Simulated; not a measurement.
Start of a relaxation of (Zn,Cd)O alloy cell CdZnO2 (wurtzite start), prepared with a machine-learned potential:

```yaml
crystal:
  lattice:
    - [6.96635, 0.00000, 0.00000]
    - [0.00000, 6.02297, 0.00000]
    - [0.00000, 0.00000, 5.56313]
  atoms:
    - { symbol: Cd, position: [0.00080, 0.33825, 0.99676] }
    - { symbol: Zn, position: [0.49891, 0.32742, 0.99806] }
    - { symbol: Zn, position: [0.25109, 0.82742, 0.99806] }
    - { symbol: Cd, position: [0.74920, 0.83825, 0.99676] }
    - { symbol: Cd, position: [0.24920, 0.16175, 0.49676] }
    - { symbol: Zn, position: [0.75109, 0.17258, 0.49806] }
    - { symbol: Cd, position: [0.50080, 0.66175, 0.49676] }
    - { symbol: Zn, position: [0.99891, 0.67258, 0.49806] }
    - { symbol: O, position: [0.98253, 0.35117, 0.40033] }
    - { symbol: O, position: [0.51838, 0.31568, 0.35686] }
    - { symbol: O, position: [0.23162, 0.81568, 0.35686] }
    - { symbol: O, position: [0.76747, 0.85117, 0.40033] }
    - { symbol: O, position: [0.26747, 0.14883, 0.90033] }
    - { symbol: O, position: [0.73162, 0.18432, 0.85686] }
    - { symbol: O, position: [0.48253, 0.64883, 0.90033] }
    - { symbol: O, position: [0.01838, 0.68432, 0.85686] }
```

Calculation: PBE (plane waves to 420 eV, PAW). Spin–orbit coupling is left out. Its k-point mesh 3×4×4, Fermi–Dirac width 0.01 eV.

Held fixed: nothing of the cell; free forces relaxed under 0.03 eV/Å.

Q: What does it relax into, and how much energy is released?

A: The energy falls by 0.016 eV, and the end has space group Pna2_1, which the start had and the run cannot lower.

```yaml
crystal:
  lattice:
    - [6.95626, 0.00000, 0.00000]
    - [0.00000, 5.97878, 0.00000]
    - [0.00000, 0.00000, 5.54774]
  atoms:
    - { symbol: Cd, position: [0.00156, 0.33915, 0.99614] }
    - { symbol: Zn, position: [0.49877, 0.32660, 0.99833] }
    - { symbol: Zn, position: [0.25123, 0.82660, 0.99833] }
    - { symbol: Cd, position: [0.74844, 0.83915, 0.99614] }
    - { symbol: Cd, position: [0.24844, 0.16085, 0.49614] }
    - { symbol: Zn, position: [0.75123, 0.17340, 0.49833] }
    - { symbol: Cd, position: [0.50156, 0.66085, 0.49614] }
    - { symbol: Zn, position: [0.99877, 0.67340, 0.49833] }
    - { symbol: O, position: [0.98327, 0.35079, 0.39980] }
    - { symbol: O, position: [0.51703, 0.31389, 0.35773] }
    - { symbol: O, position: [0.23297, 0.81389, 0.35773] }
    - { symbol: O, position: [0.76673, 0.85079, 0.39980] }
    - { symbol: O, position: [0.26673, 0.14921, 0.89980] }
    - { symbol: O, position: [0.73297, 0.18611, 0.85773] }
    - { symbol: O, position: [0.48327, 0.64921, 0.89980] }
    - { symbol: O, position: [0.01703, 0.68611, 0.85773] }
```
